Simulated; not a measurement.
Ge on the Al site (broken-bond start) in corundum: one set of geometries, relaxed with PBE, evaluated (PAW, plane waves to 420 eV, 500 eV under r2SCAN) with PBE, r2SCAN.

Cell and caveats: 120-site cell; 2×2×2 Γ-centred k-points; start: the Al site; started 0.95 Å off site, one bond broken; charged states image-corrected; finite-size errors of tenths of an eV; flagged in the runs: a host whose relaxation on this sampling wasn't shown to rest, a strain field that reaches the edge of the cell.

| quantity | PBE | r2SCAN |
|---|---|---|
| host gap (eV) | 5.85 | 6.73 |
| ε(+1/0) above the VBM (eV), not thermodynamic with PBE or r2SCAN | 4.26 | 4.85 |
| ε(0/−1) above the VBM (eV), not thermodynamic with PBE or r2SCAN | 3.88 | 4.35 |
| neutral formation energy against fcc Al, germanium (eV) | 6.16 | 6.67 |
| largest moment on one atom at charge 0 (μB) | 0.21 | 0.22 |

PBE narrows the gap by 0.88 eV against r2SCAN, the highest level run, and puts the levels 0.53 eV lower above the valence-band maximum on average.

The program is a code for electronic structure.
